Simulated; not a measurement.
ZrSe2: x(O) = 0.375, 12 atoms, Pm

The reference is ZrSe$_{2}$ in the CdI2 type structure (space group P-3m1, No. 164; a = 3.662 Å, c = 5.842 Å; layered, stacked along the Cartesian z axis).

The other end (x = 1) is ZrO$_{2}$ in the CdI2 type structure (space group P-3m1, No. 164; a hypothetical phase, not in the database extracts checked; layered, stacked along the Cartesian z axis): 13.51 Å³/atom, gap 3.92 eV; this end may not be an ambient phase.

The change: O replaces 37.5 % of the Se, ordered in a cell of 12 atoms (starting symmetry Pm) and fully relaxed.

Method: PBEsol-D3(BJ)/PAW, spin-orbit coupling left out. Settings: 6×9×3 k-points, 0.05 eV Fermi–Dirac smearing, for the changed cell.

The volume per atom falls by 3.93 Å³ to 18.68 Å³ and the density drops by 0.12 g/cm³, from 6.10 g/cm³ to 5.98 g/cm³. The band gap changes from zero to 0.09 eV and the gap character (in this cell's own zone, which can be folded) comes out as indirect, k = (0.167, 0, 0) in the run's primitive reciprocal basis → A. The mixing energy comes out as +0.04 eV/atom (to 0.01 eV only: unlike meshes or grids) (against an end that may be hypothetical) and the deviation of the volume from the linear (Vegard-type) interpolation amounts to -2.7 %. The mean first-shell distances comes out as Se–Zr 2.682 Å (end compound 2.655 Å), O–Zr 2.107 Å (end compound 2.100 Å).

Cost of the whole job for the changed cell (relaxation, final SCF and bands): about 10 core-minutes (a rough figure).

These are small ordered cells, not random alloys; other orderings at the same x differ. Stability against distortions was not tested. The final runs are not spin-polarised. A zero or small gap of Zr4Se5O3 and ZrSe2 can be the functional's error rather than a property of the material. k-point labels follow each cell's own Brillouin zone.
